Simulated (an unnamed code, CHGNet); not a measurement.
For TaN (P-6m2, No. 187, 2 atoms in the cell; start COD 1538016; the formula has other measured phases), the machine-learned potential CHGNet-r²SCAN (trained on r²SCAN data) gives:

equilibrium lattice constant a: 2.942 Å
lattice parameter c: 2.888 Å

Q: What does r²SCAN+rVV10 (PAW; the unnamed code) give for the same quantities?

A: 
- lattice constant a: 2.930 Å (drops by 0.4 %)
- lattice parameter c: 2.880 Å (shrinks by 0.3 %)

Changes are worked out from the printed values.

Unless a cell is named, each level is at its own relaxed cell (CHGNet-r²SCAN 10.82, r²SCAN+rVV10 10.71 Å³/atom).

Levels without +SOC leave out spin–orbit coupling, which shifts energies and cells of such heavy elements.

Caveats: the relaxation could not lower the start's symmetry, so the cell can be a saddle point above a distorted one (CHGNet-r²SCAN, r²SCAN+rVV10). The unnamed code's density-functional and Hartree–Fock values are scalar-relativistic unless marked +SOC, with PAW data made under PBE.
